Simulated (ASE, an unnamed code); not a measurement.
One thermal frame of CoSi2 (fluorite type), cell Co32Si64, started from the crystal [in the CHGNet run: it stayed crystalline; mean temperature 1470 K (target 1470 K); density 4.68 g/cm³, volume +6 % from the start crystal's], 1470 K, computed in the unnamed code (plane waves, PAW) at several levels on the same positions and k-sampling (one point, (1/4, 1/4, 1/4)); no spin polarisation or spin-orbit coupling.

The frame comes from MD with CHGNet (ASE). The base level is PBE (cutoff 420 eV), whose static pressure on this k-sampling is 2.1 GPa. On the run's last frame a denser k-mesh moved the forces by 0.031 eV/Å rms, the static pressure by 0.07 GPa and the free energy by 2 meV/atom, which is about how far such values are converged. CHGNet's forces on these frames are only 0.71 times the DFT ones, so the atoms are displaced more than DFT's own dynamics would at this temperature. That check is the base level's. Differences between levels on one k-sampling err less than the absolute values. Cutoffs of the other levels: 500 eV for r2SCAN, the files' default (420 eV for most) otherwise. Volume per atom 13.62 Å³.

```
level   static pressure less the base's (GPa)  rms force change from the base (eV/Å)                          cost
------  -------------------------------------  -------------------------------------  ----------------------------
PBE                                         0                                      0                        (base)
r2SCAN                                      …                                      …  very roughly 13 core-minutes
```

Task: Complete the blanks.

Result: 
- r2SCAN, static pressure less the base's (GPa): -4.2
- r2SCAN, rms force change from the base (eV/Å): 0.07

The unnamed code is a program for electronic structure.
